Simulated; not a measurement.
diamond-type Si, (110) cell, strained to Si -1.0% (held in plane at the lattice of Si strained by -1 %): strain -0.97 and -1.05 % in plane, +0.54 % along the normal after relaxing.

```yaml
crystal:
  lattice:
    - [3.83035, 0.00000, 0.00000]
    - [0.00000, 5.41268, 0.00000]
    - [0.00000, 0.00000, 3.88881]
  atoms:
    - { symbol: Si, position: [0.00000, 0.99898, 0.00000] }
    - { symbol: Si, position: [0.50000, 0.25102, 0.00000] }
    - { symbol: Si, position: [0.50000, 0.49898, 0.50000] }
    - { symbol: Si, position: [0.00000, 0.75102, 0.50000] }
```

Levels used, each named beside its values: PBE (plane waves to 420 eV, PAW); r2SCAN (plane waves to 500 eV, PAW); PBE with spin-orbit coupling (plane waves to 420 eV, PAW); HSE06 (plane waves to 420 eV, PAW); HSE06 with spin-orbit coupling (plane waves to 420 eV, PAW). Geometries and values that name no level are of the first. Values not marked SOC have no spin–orbit coupling; PBE gaps are too small against experiment. Its k-point mesh 8×6×8, Fermi–Dirac width 0.01 eV. HSE06 ran on meshes of its own (5×4×5, 5×3×4); its edges and gaps are taken over the mesh and over extra points off it, mostly where PBE has its edges.

All levels ran on one geometry.

```
level       mesh    gap (eV)  valence edge over the mean potential (eV)  conduction edge (eV)
---------  -----  ----------  -----------------------------------------  --------------------
PBE        8×6×8        0.46                                       4.85                  5.32
r2SCAN     8×6×8        0.64                                       4.78                  5.43
HSE06      5×4×5  (withheld)                                 (withheld)            (withheld)
PBE+SOC    8×6×8        0.45                                       4.87                  5.32
HSE06+SOC  5×3×4  (withheld)                                 (withheld)            (withheld)
```

### Question
Some entries are withheld; supply them.

### Answer

- HSE06, gap (eV): 1.03
- HSE06, valence edge over the mean potential (eV): 4.51
- HSE06, conduction edge (eV): 5.54
- HSE06+SOC, gap (eV): 1.02
- HSE06+SOC, valence edge over the mean potential (eV): 4.53
- HSE06+SOC, conduction edge (eV): 5.55
